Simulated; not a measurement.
Density of states of the (100) slab of KNbO3 (cut from a parent of space group no. 221; 10 atoms in the cell).

```yaml
crystal:
  lattice:
    - [4.04449, 0.00000, 0.00000]
    - [0.00000, 4.04449, 0.00000]
    - [0.00000, 0.00000, 22.04380]
  atoms:
    - { symbol: K, position: [0.00000, 0.00000, 0.45431] }
    - { symbol: K, position: [0.00000, 0.00000, 0.63709] }
    - { symbol: Nb, position: [0.50000, 0.50000, 0.36291] }
    - { symbol: Nb, position: [0.50000, 0.50000, 0.54570] }
    - { symbol: O, position: [0.50000, 0.50000, 0.45431] }
    - { symbol: O, position: [0.00000, 0.50000, 0.36291] }
    - { symbol: O, position: [0.50000, 0.00000, 0.36291] }
    - { symbol: O, position: [0.50000, 0.50000, 0.63709] }
    - { symbol: O, position: [0.00000, 0.50000, 0.54570] }
    - { symbol: O, position: [0.50000, 0.00000, 0.54570] }
```

Computed with LDA (PW92), PAW files made with PBE (plane waves).

SCF settings: kpoints.mp_grid.grid = 7 7 1; hamiltonian.xc = lda; hamiltonian.pseudopotentials = {kind: paw} (the program's default PAW files); scf.occupations.method = fermi_dirac; scf.occupations.width = 0.01 Ry. Keys of the DOS step: output.dos.nscf_kmesh.grid = 11 11 1.

The starting cell comes from a database of computed structures (which also holds hypothetical and non-ambient phases and stackings), without a prior relaxation at this level. The slab is cut from that crystal, and its faces are unrelaxed. Its lattice was rescaled in the plane by a random factor within 2.5 % of one. Spin polarisation is off. The two faces of this cut differ, and no dipole correction was used.

Total DOS (both spins), as means of the tabulated values in each energy bin; the zero is the program's Fermi level or highest filled level, and the curve is cut to this window:

```
E (eV) | states/eV/cell
    -7.88 |  0.00
    -7.62 |  0.00
    -7.38 |  0.00
    -7.12 |  0.00
    -6.88 | ##### 1.85
    -6.62 | #### 1.49
    -6.38 | ### 1.37
    -6.12 | ### 1.05
    -5.88 | ### 1.20
    -5.62 | ######## 3.21
    -5.38 | ####################### 9.47
    -5.12 | ################## 7.31
    -4.88 | ################ 6.35
    -4.62 | ############ 4.95
    -4.38 | ############### 5.86
    -4.12 | ################# 6.69
    -3.88 | ################## 7.15
    -3.62 | ################### 7.76
    -3.38 | ################### 7.86
    -3.12 | ################## 7.07
    -2.88 | ############ 4.76
    -2.62 | ######## 3.09
    -2.38 | ############# 5.29
    -2.12 | ############################## 12.1
    -1.88 | ############### 6.19
    -1.62 | ###### 2.58
    -1.38 | ######################## 9.76
    -1.12 | ###### 2.30
    -0.88 | ########### 4.59
    -0.62 | ########### 4.57
    -0.38 | #################### 8.13
    -0.12 |  0.10
     0.12 | # 0.48
     0.38 | ########## 3.88
     0.62 | ###### 2.31
     0.88 | ##### 1.87
```

Keys are those of the program.
